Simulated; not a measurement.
AgI under a change: I → F

Take AgI in the zinc blende structure (space group F-43m, No. 216; a = 6.628 Å) as the base.

One thing is altered: F takes the place of I on all its sites; the structure is relaxed again.

The values are results of Kohn–Sham DFT with the PBE functional, run with PAW and 420 eV plane waves, spin-orbit coupling left out, not measurements. Γ-centred 10×10×10 mesh, Fermi–Dirac width 0.05 eV, for the changed cell.

The volume per atom decreases by 15.977 Å³ (36.39 Å³ → 20.42 Å³) and the density shrinks by 0.20 g/cm³ to 5.16 g/cm³. The lattice parameter a shrinks by 1.162 Å (6.628 Å → 5.466 Å) and the shortest interatomic distance shrinks by 0.503 Å to 2.367 Å. The band gap drops by 1.08 eV (1.34 eV → 0.26 eV) and the gap character remains direct at Γ. The width of the top valence band shrinks by 0.94 eV (1.59 eV → 0.65 eV) and the electron mass becomes 0.32 mₑ (at Γ) (base: 0.18 mₑ (at Γ)).

With I present, leaving out spin-orbit coupling can change the band edges. Masses are band curvatures over ±0.01 Å⁻¹ around the edge. No phonon test of stability was made. As relaxed here, AgF is a hypothetical phase, not in the database extracts checked. A zero or small gap of AgF can be the functional's error rather than a property of the material.
